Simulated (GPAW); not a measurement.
**How far to go with shifted k-point meshes: P (Cm, 4 atoms in the cell)**

```yaml
crystal:
  lattice:
    - [1.64672, -5.21380, 0.00000]
    - [1.64672, 5.21380, 0.00000]
    - [0.00000, 0.00000, 4.35810]
  atoms:
    - { symbol: P, position: [0.10170, 0.89830, 0.93087] }
    - { symbol: P, position: [0.39830, 0.60170, 0.41940] }
    - { symbol: P, position: [0.60170, 0.39830, 0.58060] }
    - { symbol: P, position: [0.89830, 0.10170, 0.08060] }
```

Method of the run: PBE, GPAW PAW datasets PBE (gpaw-data 1.0.1) (plane waves; GPAW).

Base settings: mode = pw; ecut = 550 eV; xc = PBE; kpts = 4 4 3; mesh shift (steps) = 0 0 0; occupations.name = fermi-dirac; occupations.width = 0.05 eV; nbands = -8; convergence.density = 1e-05 e/electron; convergence.bands = -6.

In this ladder: kpts_shift = 0.5 0.5 0.5.

Shifted meshes do not hold Γ, so a gap read on them misses any band edge there.

Only quantities that move along the ladder and can be compared are tabulated.

The count of work is k-points × plane waves × bands × iterations; it is no time. Core times come from one kind of shared machine, to one figure; runs under 30 s give none.

The starting cell has typed, rounded lattice constants, without a prior relaxation at this level. Its lattice was rescaled by up to half a per cent. One atom was moved a little off its site on purpose. In the base run, with a pressure of about 3 GPa the cell is away from its equilibrium volume at this level.

| kpts | free energy less the last step's (meV/atom) | pressure (GPa) | largest difference of a force vector from the last step's (eV/Å) | gap on the mesh (eV) | count of work / last | core time / last (rough) |
|---|---|---|---|---|---|---|
| 2 2 2 | 219.66 | 6.00 | 0.863 | 2.060 | 0.013 | – |
| 3 3 2 | 68.59 | 4.36 | 0.238 | 1.413 | 0.028 | – |
| 3 3 3 | 32.52 | 3.46 | 0.187 | 1.173 | 0.036 | – |
| 4 4 3 | 8.04 | 3.58 | 0.045 | 1.260 | 0.058 | – |
| 5 5 3 | -2.24 | 3.38 | 0.039 | 1.105 | 0.091 | 0.1 |
| 6 6 4 | 0.74 | 3.30 | 0.030 | 0.762 | 0.20 | 0.3 |
| 7 7 5 | 0.00 | 3.34 | 0.014 | 0.641 | 0.27 | 0.3 |
| 8 8 6 | -0.06 | 3.33 | 0.006 | 0.539 | 0.45 | 0.4 |
| 10 10 7 | -0.02 | 3.33 | 0.002 | 0.346 | 0.81 | 1 |
| 11 11 8 | 0.00 | 3.33 | 0.000 | 0.295 | 1.0 | 1 |

Coarsest kpts that holds the pressure within 0.5 GPa of the last step, with all finer ones: 3 3 3, at 0.036 of the last step's count of work; the step before is off by 1.0 GPa.

Coarsest kpts that holds the forces within 0.005 eV/Å of the last step, with all finer ones: 10 10 7; the step before is off by 0.006 eV/Å.

The gap on the mesh jumps up and down from mesh to mesh; it is no smooth measure of convergence.
